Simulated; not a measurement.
## PBE against r2SCAN: Fe, 2 layers

Base system: Fe in the bcc (W type) structure (space group Im-3m, No. 229; a = 2.8316 Å; ferromagnetic). Axes: x, y, z lie along the cube axes.

(Cell as relaxed with PBE.)

Levels (PAW, earlier PAW set): PBE (420 eV, without spin-orbit coupling); r2SCAN (500 eV, no spin-orbit coupling).

Each level relaxes its own structure.

```
base                      PBE    r2SCAN
-------------------  --------  --------
volume per atom      11.35 Å³  11.76 Å³
lattice parameter a   2.832 Å   2.865 Å
band gap                 zero      zero
largest site moment   2.22 μB   2.79 μB
```

Modification: a free-standing slab of 2 layers (2 atoms, 1 a layer) is cut normal to [110], with 15 Å of vacuum and the in-plane cell held at bulk.

```tsv
quantity	PBE	r2SCAN
band gap	zero	zero
largest site moment	2.59 μB	2.90 μB
excess energy per area of both faces (slab less bulk energy over the cell's area: twice a surface energy) (uncertain by up to 0.06 J/m²)	4.94 J/m²	5.04 J/m²
shortest interatomic distance	2.424 Å	2.408 Å
magnetic state	ferromagnetic	ferromagnetic
```

PBE's largest site moment lies 0.31 μB below r2SCAN's; PBE's excess energy per area of both faces lies 0.10 J/m² below r2SCAN's; PBE's shortest interatomic distance lies 0.016 Å above r2SCAN's (0.7 %); the two agree on the band gap and magnetic state. Neither level is exact; r2SCAN is the comparison here, not a measurement.

The magnetic state is the one reached from the starting moments; the real material's order can differ, and small cells can't hold many antiferromagnetic ones. Slab and bulk use different k-meshes, which limits the precision of the excess energy. Whether these cells are dynamically stable was not tested.
